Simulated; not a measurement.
Starting structure for H2S on the 1x1 (101) surface of anatase TiO2 (cut with top plane O), one in a 2x1 cell, started at the site 'over Ti at depth 0.9 Å'.

Host crystal: anatase TiO2, with a band gap (PBE, scalar-relativistic without spin-orbit coupling).

```xyz
39
Lattice="7.5975 0.0000 0.0000 1.8994 5.2090 0.0000 0.0000 0.0000 28.5000" Properties=species:S:1:pos:R:3 pbc="T T T"
O      1.8994     2.2734     9.5548
O      5.6981     2.2734     9.5548
Ti     1.8994     3.8696    10.4672
Ti     5.6981     3.8696    10.4672
O      3.7988     4.3968    10.2347
O      7.5975     4.3968    10.2347
O      3.7988     0.6610    10.9426
O      7.5975     0.6610    10.9426
Ti     1.8994     1.0646    10.9433
Ti     5.6981     1.0646    10.9433
O      1.8994     2.8956    11.9562
O      5.6981     2.8956    11.9562
O      1.8994     0.6402    13.0347
O      5.6981     0.6402    13.0347
Ti     1.8994     2.3918    13.9586
Ti     5.6982     2.3918    13.9586
O      3.7988     2.8112    14.0001
O      7.5975     2.8112    14.0001
O      1.8994     4.3244    14.4999
O      5.6981     4.3244    14.4999
Ti     3.7987     4.7437    14.5414
Ti     7.5975     4.7437    14.5414
O      1.8994     1.2863    15.4653
O      5.6981     1.2863    15.4653
O      3.7987     4.2399    16.5438
O      7.5975     4.2399    16.5438
Ti     1.8994     0.8619    17.5567
Ti     5.6981     0.8619    17.5567
O      3.7988     1.2655    17.5574
O      7.5975     1.2655    17.5574
O      1.8994     2.7387    18.2653
O      5.6981     2.7387    18.2653
Ti     3.7988     3.2660    18.0328
Ti     7.5975     3.2660    18.0328
O      3.7988     4.8621    18.9452
O      7.5975     4.8621    18.9452
S      3.7988     3.2660    21.3452
H      4.7288     4.2360    21.4452
H      4.7288     2.2960    21.4452
```

These are PBE with D3(BJ) dispersion (plane waves to 420 eV, PAW) values and carry that method's errors.

Model: 39-atom slab, 9.4 Å thick at the start under the adsorbate (thin: gaps and levels are the slab's own), 3x4x1 mesh, Fermi-Dirac 0.01 eV, dipole correction, 14 atoms held, the rest relaxed; no symmetry held; no spin, no spin-orbit, no U. Held atoms (counted from 1): 1, 2, 3, 4, 5, 6, 7, 8, 9, 10, 11, 12, 13, 14.

**Question.** Which atoms move most when this structure relaxes, how far, and what energy is gained?

**Answer.** the energy falls by 0.42 eV. At the end it is bonded to Ti. In D3-corrected PBE this state lies 0.03 eV over the lowest of the starts that converged ('over Ti at depth 1.4 Å'). Moves over a fifth of the largest (Å, atoms counted from 1):

```json
[
 {"atom": "H39", "Δx": "-0.24", "Δy": "-1.31", "Δz": "-1.20"},
 {"atom": "H38", "Δx": "0.20", "Δy": "-1.53", "Δz": "-0.38"},
 {"atom": "S37", "Δx": "0.00", "Δy": "-1.18", "Δz": "-0.68"}
]
```

Path of the relaxation:

```tsv
step	E − E_final (eV)	largest force component (eV/Å)
1	0.418	0.578
3	0.229	0.355
5	0.144	0.132
7	0.090	0.114
10	0.032	0.168
12	0.013	0.472
15	0.003	0.135
18	0.000	0.011
```
